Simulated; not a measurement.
We look at the energy of one form of BaZrS3 over another. The value is E(A) − E(B), in meV per atom.

A: BaZrS3 (Pnma), 20 atoms in the cell; this is a structure built by hand that this text hasn't matched to a measured one, k-point mesh 8×4×3 on the run's own vectors.
```xyz
20
Lattice="0.0000 -3.9032 0.0000 -8.8287 0.0000 0.0000 0.0000 0.0000 -14.4394" Properties=species:S:1:pos:R:3 pbc="T T T"
Ba    -8.2790    -2.9274   -11.9068
Ba    -0.5497    -0.9758    -2.5326
Ba    -4.9641    -0.9758    -4.6871
Ba    -3.8647    -2.9274    -9.7523
Zr    -2.9638    -0.9758   -13.5943
Zr    -5.8649    -2.9274    -0.8451
Zr    -1.4506    -2.9274    -6.3746
Zr    -7.3781    -0.9758    -8.0648
S     -2.8969    -0.9758    -7.3084
S     -5.9318    -2.9274    -7.1310
S     -1.5174    -2.9274    -0.0887
S     -7.3113    -0.9758   -14.3507
S     -6.9052    -2.9274    -3.0640
S     -1.9235    -0.9758   -11.3754
S     -6.3379    -0.9758   -10.2837
S     -2.4908    -2.9274    -4.1557
S     -4.5884    -2.9274   -12.9470
S     -4.2404    -0.9758    -1.4924
S     -8.6547    -0.9758    -5.7273
S     -0.1740    -2.9274    -8.7121
```

B: BaZrS3 (Pnma), 20 atoms in the cell; this is a cell whose start was taken from, or built on, an entry of a structure database, and that this text hasn't matched to a measured one, k-point mesh 5×5×4 on the run's own vectors.
```xyz
20
Lattice="0.0000 0.0000 7.0311 7.1608 0.0000 0.0000 0.0000 10.0279 0.0000" Properties=species:S:1:pos:R:3 pbc="T T T"
Ba     0.3656     2.5070     0.0801
Ba     6.7951     7.5209     6.9510
Ba     3.2147     7.5209     3.5956
Ba     3.9460     2.5070     3.4355
Zr     0.0000     0.0000     3.5155
Zr     3.5804     0.0000     0.0000
Zr     3.5804     5.0140     0.0000
Zr     0.0000     5.0140     3.5155
S      7.1112     2.5070     3.9783
S      0.0496     7.5209     3.0528
S      3.6300     7.5209     0.4627
S      3.5308     2.5070     6.5683
S      1.5053     9.6829     5.5562
S      5.6555     0.3450     1.4748
S      2.0751     0.3450     2.0407
S      5.0856     9.6829     4.9904
S      5.0856     5.3590     4.9904
S      2.0751     4.6689     2.0407
S      5.6555     4.6689     1.4748
S      1.5053     5.3590     5.5562
```

Plane-wave PAW calculations with the program, its default PAW set, cutoff 420 eV. The structures are at rest with PBE; other levels are single points on them. HSE06 runs on coarser k-point meshes, mended by the PBE difference between the two meshes. Neutral cells; Fermi-Dirac smearing of at most 0.05 eV in the solids, energies taken to zero width. The lattices are those relaxed with PBE, so at other levels the solids can be strained, which adds to the spread. Larger cells are relaxed from a start prepared with the learned potential CHGNet, on a coarser mesh till forces fall under 0.03 eV/Å, which some starts already meet. A dispersion term (D3(BJ), or D4 for r2SCAN) was computed beside these levels and is taken off wherever the name lacks it. No zero-point or thermal terms. No structure search was made; lower ones may exist. Spin-orbit coupling is left out.

### Question
What value does PBE give?

### Answer
5 meV/atom for A less B, so BaZrS3 (Pnma) (B) lies lower.

### Question
How does the value move with the functional?

### Answer
```json
[
 {"Functional": "HSE06", "value (meV/atom)": "-3", "less PBE": "-8"}
]
```

The levels shown span 8 meV/atom, from HSE06 (-3) to PBE (5).
